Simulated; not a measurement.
Consider a (110) superlattice of 13 layers of ZnO and 1 of TiC (both in the rock salt type), in-plane lattice that of ZnO; the cell holds Zn13O13Ti1C1 (ZnO held in this type, which need not be the stable form).

These are PBE (plane waves to 420 eV, PAW) values and carry that method's errors. Spin–orbit coupling is left out; the runs are not spin-polarised. Its k-point mesh 12×9×2, Fermi–Dirac width 0.05 eV.

Predict its period.

The period comes out as 21.56 Å and the in-plane lattice vectors, held fixed, are 3.062 and 4.33 Å.
